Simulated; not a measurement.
## CrCl2 (Pnnm, No. 58)

Method: LDA (PAW).

Settings: plane-wave cutoff 520 eV, 10×6×6 k mesh (along the axes of the cell as run), Fermi–Dirac smearing 0.01 eV, spin-polarised with parallel moments, scalar-relativistic PAW data made under PBE.

Cell (relaxed at this level):

```
CrCl2
1.0
    3.54893     0.00000     0.00000
    0.00000     5.67432     0.00000
    0.00000     0.00000     5.86098
Cr Cl
2 4
Direct
  0.00000   0.00000   0.00000
  0.50000   0.50000   0.50000
  0.00000   0.28710   0.31898
  0.50000   0.78710   0.18102
  0.50000   0.21290   0.81898
  0.00000   0.71290   0.68102
```
The run started spin-polarised and ended ferromagnetic (8.0 μB per cell), with no gap.

```json
{
 "bulk modulus B0": "43.2 GPa"
}
```

Note: the magnetic order was assumed, not searched for or taken from measurement; the volume lies 14 % below that of the published cell; the bulk modulus comes from volumes at which shape and atoms were relaxed; functionals without U or exact exchange can leave correlated insulators metallic, so the missing gap need not be real.

Computed values are for the static lattice.
